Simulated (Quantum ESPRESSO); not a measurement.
Rutile CoF2, treated with PBE (Quantum ESPRESSO, plane waves, norm-conserving pseudopotentials).

Numerical settings: plane-wave cutoff 1306 eV, ferromagnetic start, spin-polarised with parallel moments.

Computed at the level's own relaxed cell.

Question: Give the computed volume per atom.

Answer: 
volume per atom: 11.94 Å³/atom

Note: the magnetic order was assumed, not searched for or taken from measurement.

The computed numbers hold no vibrational or temperature effects.

Cost on a shared machine: about 29 core-minutes (a rough figure).
